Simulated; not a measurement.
Data:

```
GaAs
1.0
    3.98829     0.00000     0.00000
   -1.99414     3.45396     0.00000
    0.00000     0.00000     6.57423
Ga As
2 2
Cartesian
  0.00000   2.30264   0.00350
  1.99414   1.15132   3.29062
  0.00000   2.30264   2.46183
  1.99414   1.15132   5.74894
```

Calculation: r2SCAN with spin-orbit coupling, rigid bands (plane waves, PAW). Geometry: cell and atoms relaxed with PBEsol.

Problem. For light (non-degenerate) doping, predict the hole conductivity mass (n e² τ/σ) at 300 K, by direction if it differs.

Solution. 0.32 (x), 0.32 (y), 0.87 (z) mₑ.

Problem. For light (non-degenerate) doping, predict the electron conductivity mass (n e² τ/σ) at 300 K, by direction if it differs.

Solution. 0.074 (x), 0.074 (y), 0.072 (z) mₑ.

Problem. And the band gap?

Solution. 0.90 eV at this level; semilocal functionals usually fall short of the measured gap.

Rigid bands, one relaxation time for all states, no polarons. Geometry: cell and atoms relaxed with PBEsol.

GaAs (P6_3mc) is not the form stable at room temperature and pressure; it is a metastable, high-pressure, high- or low-temperature or hypothetical form.
